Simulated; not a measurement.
Unnamed-code run on SnO₂ (P4_2/mnm, 6 atoms in the cell): self-consistent single point.

Computed with LDA (PW92), PAW files made with PBE (plane waves; the unnamed code).

```
SnO2
1.0
    4.79341     0.00000     0.00000
    0.00000     4.79341     0.00000
    0.00000     0.00000     3.22675
Sn O
2 4
Direct
  0.50000   0.50000   0.50000
  0.00000   0.00000   0.00000
  0.19403   0.80597   0.50000
  0.80597   0.19403   0.50000
  0.69403   0.69403   0.00000
  0.30597   0.30597   0.00000
```

Reference input (self-consistent single point, DFT, PBE, plane waves, PAW files): basis.ecutwfc = 420 eV; kpoints.mp_grid.grid = 4 4 5; hamiltonian.xc = pbe; hamiltonian.pseudopotentials = {kind: paw} (an earlier, softer set of the program's PAW files); scf.occupations.method = fermi_dirac; scf.occupations.width = 0.02 eV. This run's input differs from it in these lines:

Unnamed-code input:
```diff
@@ -17,3 +17,3 @@
 hamiltonian:
-  xc: pbe
+  xc: lda
   pseudopotentials: { paw: { folder: ./paw }, kind: paw }
```

The program printed (abridged):

```
SCF iter   1: F=—  HF=-13981.086320 eV  |F-HF|=—  |Δ(HF+E_count)|=         —  Δρ=6.53e-2  dr2=2.30e0  ethr=3.10e-3  ⟨swp⟩=6.1  Hψ=2622  notcnv=0
all-band conjugate gradients solve this SCF's bands
preconditioner: auto → Resta (q_TF=auto, 2.572 Å⁻¹)
SCF iter   2: F=—  HF=-13980.618674 eV  |F-HF|=—  |Δ(HF+E_count)|=   4.68e-1  Δρ=3.34e-2  dr2=6.02e-1  ethr=3.10e-3  ⟨swp⟩=2.9  Hψ=1211  notcnv=0  defer=30
   [... lines left out ...]
SCF iter   4: F=—  HF=-13980.456232 eV  |F-HF|=—  |Δ(HF+E_count)|=   7.32e-4  Δρ=8.63e-4  dr2=3.42e-4  ethr=2.24e-5  ⟨swp⟩=2.9  Hψ=1083  notcnv=0  defer=30
SCF iter   5: F=—  HF=-13980.456347 eV  |F-HF|=—  |Δ(HF+E_count)|=   1.15e-4  Δρ=1.16e-4  dr2=1.24e-5  ethr=6.57e-7  ⟨swp⟩=2.3  Hψ=1001  notcnv=0  defer=30
SCF iter   6: F=—  HF=-13980.456346 eV  |F-HF|=—  |Δ(HF+E_count)|=   5.73e-7  Δρ=2.31e-5  dr2=3.81e-7  ethr=2.38e-8  ⟨swp⟩=2.8  Hψ=1013  notcnv=0  defer=29
SCF iter   7: F=-13980.456346 eV  HF=-13980.456346 eV  |F-HF|=4.08e-8  |Δ(HF+E_count)|=   3.52e-8  Δρ=9.28e-6  dr2=4.61e-8  ethr=1.92e-10  ⟨swp⟩=10.7  Hψ=2678  notcnv=0
SCF 1 converged in 7 iterations: F = -13980.456346 eV  dr2 = 4.61e-8
Free energy (F): -13980.456346 eV
Internal energy: -13980.456346 eV  (E = F + TS)
E sigma→0 (E₀):  -13980.456346 eV
Fermi energy:    9.019636 eV
--- Forces (eV/Å), atoms counted from 1 ---
  atom   1  Sn    -0.00000000    -0.00000000     0.00000000
  atom   2  Sn    -0.00000000     0.00000000     0.00000000
  atom   3  O     -0.10203159     0.10203159     0.00000000
  atom   4  O      0.10203159    -0.10203159     0.00000000
  atom   5  O     -0.10203159    -0.10203159     0.00000000
  atom   6  O      0.10203159     0.10203159     0.00000000
--- Stress (GPa, compression-positive) ---
       -7.713488       0.000000       0.000000
        0.000000      -7.713488       0.000000
        0.000000       0.000000      -9.325941
  P = ⅓ Tr σ = -8.2510 GPa (-82.510 kbar)
  The stress holds the Pulay correction. Without it, at fixed plane waves, as pw.x and ABINIT print it: P = -8.7934 GPa
```

The run converged in 7 iterations. Against the reference run the pressure goes from 3.05 to -8.25 GPa, the largest force goes from 0.038 to 0.144 eV/Å and the gap on the mesh goes from 0.848 to 0.703 eV.

The starting cell comes from a database of computed structures (which also holds hypothetical and non-ambient phases and stackings), without a prior relaxation at this level. Its lattice was rescaled by a random factor within 2.5 % of one. With a pressure of about -8 GPa the cell is away from its equilibrium volume at this level. The unnamed code's pressure includes its estimate of the finite-basis (Pulay) stress. Without the estimate this run gives -8.79 GPa.
